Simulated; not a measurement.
**Generalised stacking-fault line: Ti (hcp), pyramidal I {10-11} plane, cut in the gap of 0.37 Å, slip along 1/3<11-20>**

Computed with PBE (plane waves to 420 eV, PAW).

One fault in a tilted periodic cell of 14 layers (15.634 Å high, held); atoms relax along the normal alone, which with the held height raises the peaks somewhat. Slip vector 2.939 Å long. k-points: Γ-centred 14×8×3 mesh; occupations: Fermi-Dirac, 0.10 eV; spin polarisation not allowed. Spin-orbit coupling is left out.

```tsv
fraction of slip	γ (mJ/m²)
0.000	0
0.083	62
0.167	177
0.250	297
0.333	413
0.417	475
0.500	468
0.583	475
0.667	413
0.750	297
0.833	177
0.917	62
```

The highest fault energy on the line is 475 mJ/m² at 0.42 of the slip. The first maximum (unstable fault energy) comes out as 475 mJ/m² at 0.42. The inner minima (faults that can rest on this line) is 468 mJ/m² at 0.50, the steepest rise (ideal shear stress of rigid slip, from neighbouring points) comes out as 4.9 GPa and the pressure of the held cell at the peak is 0.04 GPa.
